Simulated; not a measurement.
Candidates (primitive cells; geometry: cell and atoms relaxed with PBE):
A. monolayer SnO in a hypothetical GeS-type structure (Pmn2_1, not the litharge type of bulk SnO), a = 3.362 Å, b = 5.027 Å, c = 18.401 Å, α = 90.00°, β = 90.00°, γ = 90.00°
B. monolayer MoS2, a = b = 3.185 Å, c = 19.012 Å, α = β = 90.00°, γ = 120.00°
C. monolayer TiS2, a = b = 3.413 Å, c = 18.784 Å, α = β = 90.00°, γ = 120.00°
D. monolayer SnSe$_{2}$, a = 3.8681 Å, b = 3.8681 Å, c = 19.0997 Å, α = 90.00°, β = 90.00°, γ = 120.00°

Problem. Rank these by band gap (highest first), as HSE06, rigid bands gives it.

Solution. A (3.44 eV), B (2.13 eV), D (1.41 eV), C (0.75 eV)

Spin-orbit coupling is left out.

Model free-standing layers, not matched to measured ones here: GeS-type monolayer SnO, monolayer SnSe2.
